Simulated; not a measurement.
Model: beta-cristobalite SiO2(100) with geminal silanols, 2x2 cell, lowest Si atoms H-capped and held; cell 10.3 x 10.3 Å; in-plane lattice constant set by hand; about 5 Å thick over the host's atoms, 20 atoms held. Level of theory: PBE-D3(BJ) (plane waves to 420 eV, PAW). Sampling: 1x1x1 k points. The slab states were run without spin polarisation. Results hold for this slab, coverage and mesh. No zero-point or entropy terms are included. Each state was relaxed from one prepared geometry.

End state of this step: the surface fragment of TMG exchanges a second ligand with a neighbouring O-H group. Atoms near the product:

```
atom     x (Å)   y (Å)  z (Å)
------  ------  ------  -----
Si(1)    0.414   5.439  5.748
O(36)    1.501  -0.025  6.609
H(37)    1.314  -0.469  7.449
O(40)    1.928   5.046  6.178
H(41)    2.031   3.754  8.700
O(42)   -0.510   5.673  7.080
O(44)    4.110   0.690  6.780
H(45)    3.171   0.455  6.586
O(50)    4.754   5.735  7.039
Ga(a0)   2.984   5.948  7.334
C(a1)    2.996   3.336  9.017
H(a2)    2.857   2.839  9.984
H(a3)    3.347   2.619  8.267
H(a4)    3.756   4.120  9.146
C(a5)    2.372   7.222  8.667
H(a6)    2.657   6.878  9.667
H(a7)    2.856   8.188  8.479
H(a8)    1.282   7.309  8.607
```

### Question
What energy does it take to move CH4 into the gas, one a cell, with the surface relaxed behind it, and what are its closest contacts before it leaves?

### Answer
0.20 eV. Its closest contacts to the rest of the cell: H(a3)...O(44) 2.55 Å, H(a4)...Ga(a0) 2.69 Å, H(a3)...H(45) 2.75 Å.

Here TMG is trimethylgallium. The cristobalite slab is an idealised model of a hydroxylated silica surface, not a relaxed bulk phase.
